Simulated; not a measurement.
MgSe under load (space group Immm): band-edge transport data

Here is the system:

```xyz
2
Lattice="-0.0306 2.7071 2.7341 2.7071 -0.0306 2.7341 2.6766 2.6766 0.0000" Properties=species:S:1:pos:R:3 pbc="T T T"
Mg     0.0000     0.0000     0.0000
Se     2.6766     2.6766     2.7341
```

All values below come from PBEsol with spin-orbit coupling, rigid bands (plane waves, PAW). Condition of this run: uniaxial stress along [110] of 2 GPa (compression positive) (the target of the relaxation). How the cell was made: cell and atoms relaxed with PBEsol, then loaded as said.

The band gap is 1.57 eV and the electron conductivity mass (300 K, dilute) is 0.31 (x), 0.31 (y), 0.26 (z) mₑ. The hole conductivity mass (300 K, dilute) is 0.59 (x), 0.59 (y), 0.83 (z) mₑ (x, y and z are the cubic axes, from the diagonal of the conductivity tensor; its xy term is large for holes, which are much lighter along [110], the load axis, than along [1-10]) and the effective density of states N_c (300 K) comes out as 1.0e19 cm⁻³. The effective density of states N_v (300 K) is 1.7e19 cm⁻³ and the density-of-states mass, electrons is 0.55 mₑ. The density-of-states mass, holes is 0.76 mₑ and the Seebeck coefficient, n-type 1e19 cm⁻³, 300 K is -235 μV/K. The best n-type power factor at 300 K for τ = 10 fs (best axis; densities from 1e16 to 1e21 cm⁻³ tried, whether or not they can be reached) is 6.8 μW/(cm·K²) at 3e19 cm⁻³ and the Seebeck coefficient, p-type 1e19 cm⁻³, 300 K comes out as 293 μV/K.

Rigid bands; masses and Seebeck coefficients take one relaxation time τ for all states and one kind of carrier; polarons and phonon drag are left out.
